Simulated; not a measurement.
System: cubic perovskite RbZnF3. Method: PBE0 (plane waves, PAW).

Numerical settings: plane-wave cutoff 460 eV, 6×6×6 k mesh, Fermi–Dirac smearing 0.01 eV, scalar-relativistic PAW data made under PBE.

Cell (measured lattice):

```cif
data_F3RbZn
_chemical_formula_sum 'Rb1 Zn1 F3'
_space_group_name_H-M_alt 'P 1'
_space_group_IT_number 1
_cell_length_a 4.12200
_cell_length_b 4.12200
_cell_length_c 4.12200
_cell_angle_alpha 90.000
_cell_angle_beta 90.000
_cell_angle_gamma 90.000
loop_
_space_group_symop_operation_xyz
  'x, y, z'
loop_
_atom_site_label
_atom_site_type_symbol
_atom_site_fract_x
_atom_site_fract_y
_atom_site_fract_z
_atom_site_occupancy
Rb1 Rb 0.00000 0.00000 0.00000 1
Zn1 Zn 0.50000 0.50000 0.50000 1
F1 F 0.50000 0.00000 0.50000 1
F2 F 0.00000 0.50000 0.50000 1
F3 F 0.50000 0.50000 0.00000 1
```

### Question
What does this level give for the band gap and smallest direct gap on the k points sampled?

### Answer

* **band gap**: 7.05 eV (on the SCF k mesh)
* **smallest direct gap on the k points sampled**: 8.34 eV

Note: cell and atoms aren't relaxed at this level (pressure 0.7 GPa).

Spin–orbit coupling is not included.

Static lattice: no zero-point or thermal effects.

Cost on a shared machine: very roughly 2.3 core-minutes.
